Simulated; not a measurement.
By PBEsol, the system below comes out a metal.

```
V
1.0
    2.98240     0.00000     0.00000
    0.00000     2.98240     0.00000
    1.49120    -1.49120     1.49120
V
1
Cartesian
  0.00000   0.00000   0.00000
```

Space group of this cell: Im-3m, bcc (W type). The cell is taken as given; by PBEsol its mean pressure is -4.5 GPa.

All values below come from PBEsol (plane waves, PAW).

The current runs along the normal of the first two printed vectors; no spin-orbit coupling. Scaled by the factor s: all lengths (ions clamped). The meshes follow the cell: 38×38×38 and 32×32 across at s = 0.98, 38×38×38 and 32×32 across at s = 1.00, 38×38×38 and 30×30 across at s = 1.02.

```csv
s,mean pressure (GPa),ballistic conductance per area (both spins) (× 10¹⁵ S/m²)
0.98,7.7,2.34
1.00,-4.5,2.23
1.02,-14.0,?
```

Question: Take the slope of the ballistic conductance per area (both spins) against ln s from the two given rows, extrapolate to s = 1.02, and say what the run there gives.

Answer: Slope = (2.34 − 2.23) / ln 0.98 = -5.44 × 10¹⁵ S/m². The line gives 2.23 + (-5.44) × ln 1.02 = 2.12 × 10¹⁵ S/m². The run gives 2.10 × 10¹⁵ S/m², close to the line. A gap this small may come from rounding and from the coarser mesh across at s = 1.02, so it is no sure sign of curvature.
